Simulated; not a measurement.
## Pressure series in hypothetical P6_3/mmc SnSe2

The reference is SnSe2 in the 2H-MoS2 type structure (space group P6_3/mmc, No. 194; a = 3.770 Å, c = 11.292 Å; a hypothetical phase, not in the database extracts checked; its layers, stacked along the Cartesian z axis, closed up on relaxation: Se–Se contacts between them are only 3.09 Å, so no ordinary van der Waals gap is left, and the cell is metallic).

Cell and atoms are relaxed at each pressure.

Computed with Kohn–Sham DFT with the PBEsol-D3(BJ) functional, run with PAW and 420 eV plane waves, no spin-orbit coupling.

| change | c/a ratio | shortest interatomic distance |
|---|---|---|
| base | 2.995 | 2.779 Å |
| pressure −2 GPa | 2.986 | 2.802 Å |
| pressure −1 GPa | 2.991 | 2.790 Å |
| pressure 0.3 GPa | 2.997 | 2.776 Å |
| pressure 0.7 GPa | 2.999 | 2.772 Å |
| pressure 1.5 GPa | 3.003 | 2.765 Å |
| pressure 3 GPa | 3.011 | 2.751 Å |
| pressure 5 GPa | 3.022 | 2.735 Å |
| pressure 7.5 GPa | 3.038 | 2.717 Å |
| pressure 10 GPa | 3.054 | 2.701 Å |

Load acts through the strain it causes; cell and atoms are relaxed under it. Whether these cells are dynamically stable was not tested. Competing high-pressure phases were not computed. The final runs are not spin-polarised.
